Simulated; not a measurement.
## A computed series for MgS: response to strain

Take MgS in the rock salt structure (space group Fm-3m, No. 225) as the base.

```xyz
2
Lattice="0.0000 2.6148 2.6148 2.6148 0.0000 2.6148 2.6148 2.6148 0.0000" Properties=species:S:1:pos:R:3 pbc="T T T"
S      0.0000     0.0000     0.0000
Mg     2.6148     2.6148     2.6148
```

Cartesian axes are those of the cell as printed.

Strains are applied to the cell and any free atomic positions relax; under biaxial strain the out-of-plane vector relaxes too.

Method: plane-wave PAW DFT at the PBE level (unnamed code 420 eV), scalar-relativistic without spin-orbit coupling, earlier PAW set.

Candidates:
(a) uniaxial strain ε_yy = −1.25 %
(b) biaxial strain −4.72 %, plane normal [001], relaxed out of plane
(c) biaxial strain −2.20 %, plane normal [001], relaxed out of plane
(d) tensor shear ε_xy = +2.92 %
(e) tensor shear ε_xz = +0.49 %

Notes on the quantities. energy relative to the base: free energy F.

Question: Order them by energy relative to the base, highest first.

Answer: (b) biaxial strain −4.72 %, plane normal [001], relaxed out of plane (+47 meV/atom), (d) tensor shear ε_xy = +2.92 % (+10 meV/atom), (c) biaxial strain −2.20 %, plane normal [001], relaxed out of plane (+9.2 meV/atom), (a) uniaxial strain ε_yy = −1.25 % (+1.3 meV/atom), (e) tensor shear ε_xz = +0.49 % (+0.3 meV/atom)

Stability against distortions was not tested.
